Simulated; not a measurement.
Start from ZnTe in the zinc blende structure (space group F-43m, No. 216; a = 6.1791 Å).

The other end (x = 1) is CdTe in the zinc blende structure (space group F-43m, No. 216): 36.23 Å³/atom, gap 0.59 eV.

Method: plane-wave PAW DFT at the PBE level (unnamed code 420 eV), scalar-relativistic without spin-orbit coupling.

Base values:

| Quantity | Value |
|---|---|
| Valence-band top at Γ | 0.00, 0.00, 0.00 eV |
| Shortest interatomic distance | 2.676 Å |

Modification: Cd replaces 25.0 % of the Zn, ordered in a cell of 8 atoms (starting symmetry Cm) and fully relaxed.

Starting cell:

```xyz
8
Lattice="0.0000 -3.1473 -3.1473 -3.1473 -3.1473 6.2946 -6.2946 3.1473 -3.1473" Properties=species:S:1:pos:R:3 pbc="T T T"
Te    -4.7210    -1.5737     1.5737
Te    -7.8683    -1.5737    -1.5737
Te    -4.7210     1.5737    -1.5737
Te    -1.5737    -1.5737    -1.5737
Zn     0.0000     0.0000     0.0000
Cd    -6.2946    -3.1473     3.1473
Zn    -3.1473    -3.1473     0.0000
Zn    -6.2946     0.0000     0.0000
```

Question: How does this affect the valence-band top at Γ?

Answer: The valence-band top at Γ (three highest levels, from the VBM) goes from 0.00, 0.00, 0.00 eV to 0.00, -0.03, -0.07 eV.

Question: Predict the new shortest interatomic distance.

Answer: The shortest interatomic distance drops by 0.0204 Å to 2.655 Å.

Each cell is one ordered arrangement of few atoms, which overstates ordering effects compared with a random alloy. With Te present, leaving out spin-orbit coupling can change the band edges. No phonon test of stability was made.
